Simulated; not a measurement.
```yaml
crystal:
  lattice:
    - [0.00220, 6.20172, 6.20274]
    - [6.20271, 0.00176, 6.20318]
    - [6.20061, 6.20006, 0.00386]
  atoms:
    - { symbol: In, position: [0.01337, 0.99567, 0.99639] }
    - { symbol: In, position: [0.01288, 0.99509, 0.49621] }
    - { symbol: Ga, position: [0.01386, 0.49667, 0.99463] }
    - { symbol: In, position: [0.00194, 0.49962, 0.49934] }
    - { symbol: Ga, position: [0.48589, 0.00441, 0.00495] }
    - { symbol: In, position: [0.49166, 0.99014, 0.50996] }
    - { symbol: In, position: [0.49032, 0.50988, 0.99088] }
    - { symbol: Ga, position: [0.49046, 0.50849, 0.50882] }
    - { symbol: As, position: [0.13389, 0.13494, 0.11609] }
    - { symbol: As, position: [0.12406, 0.12549, 0.62556] }
    - { symbol: As, position: [0.11959, 0.62059, 0.12022] }
    - { symbol: As, position: [0.13485, 0.61615, 0.63403] }
    - { symbol: Sb, position: [0.62102, 0.12065, 0.12078] }
    - { symbol: Sb, position: [0.61640, 0.13371, 0.63381] }
    - { symbol: Sb, position: [0.62831, 0.62947, 0.12901] }
    - { symbol: As, position: [0.62151, 0.61901, 0.61933] }
```

The mixing enthalpy is taken against the end members in the zinc blende type, relaxed in the same cell and mesh.

Methods: PBE (plane waves to 420 eV, PAW); HSE06 (plane waves to 420 eV, PAW). Geometries and values that name no level are of the first. Scalar-relativistic, without spin–orbit coupling; with elements this heavy it can move edges by tenths of an eV. Its k-point mesh 4×4×4, Fermi–Dirac width 0.01 eV. HSE06 ran on meshes of its own (3×3×3); its edges and gaps are taken over the mesh and over extra points off it, mostly where PBE has its edges.

### Question
Give the composition and order of this alloy cell, and its volume, bond lengths, mixing enthalpy and gap.

### Answer
A 16-atom cell of (Ga,In)(As,Sb) started in the zinc blende structure, site fractions Ga 0.375, In 0.625, As 0.625, Sb 0.375, short-range order -0.07 among the nearest mixed sites (0 is random, a negative value favours unlike neighbours), space group P1 at the end.
```
Property                                                                                                Value
----------------------------------------------------------  -------------------------------------------------
volume per atom                                                                                      29.80 Å³
As–In bonds (within 1.22 times the sum of covalent radii)        2.689 Å on average, from 2.634 to 2.753 (14)
In–Sb bonds (within 1.22 times the sum of covalent radii)         2.812 Å on average, from 2.785 to 2.840 (6)
As–Ga bonds (within 1.22 times the sum of covalent radii)         2.552 Å on average, from 2.522 to 2.590 (6)
Ga–Sb bonds (within 1.22 times the sum of covalent radii)         2.690 Å on average, from 2.632 to 2.761 (6)
mixing enthalpy per site of the first mixed sublattice                                                 65 meV
departure of the mean lattice parameter from Vegard's line  under 0.15 %, inside the noise of the relaxations
PBE gap over the mesh and listed points off it                                            closed or nearly so
HSE06 gap (3×3×3 mesh)                                                                                0.03 eV
```
